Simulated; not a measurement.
Functionals compared on NH2 on the 1x1 (111) surface of rock-salt TiN (cut with top plane N), one in a 2x2 cell, started at the site 'hollow Ti', in the program (plane waves, PAW). The structure was relaxed with PBE; the other rows are single points on it, each with its references at the same level. Cutoff 420 eV (500 eV for r2SCAN).

Host crystal: rock-salt TiN, a metal or without a clear band gap (PBE).

Slab: 31 atoms, 6.9 Å thick at the start under the adsorbate (thin: gaps and levels are the slab's own); k 5x5x1, smearing 0.1 eV, dipole-corrected; 12 atoms held, the rest relaxed; no symmetry held; no spin, no spin-orbit, no U, no dispersion correction. At the end it is bonded to N + Ti. In PBE it is, or lies within 0.03 eV of, the lowest of the starts that converged. These notes are the PBE run's. Adsorption energies are against NH3(g) − ½ H2(g). A negative adsorption energy means that the adsorbate is more stable on the surface than in its reference.

```
functional  adsorption energy (eV)  work function of the top face (eV)  rough cost of the single point
----------  ----------------------  ----------------------------------  ------------------------------
PBE                           0.58                                3.68                               –
RPBE                             ?                                   ?     very roughly 5 core-minutes
r2SCAN                        0.63                                3.74  around 11 core-minutes (rough)
```

**Question.** Fill in the missing entries.

**Answer.** 
- RPBE, adsorption energy (eV): 0.89
- RPBE, work function of the top face (eV): 3.57

The program is an electronic-structure code.
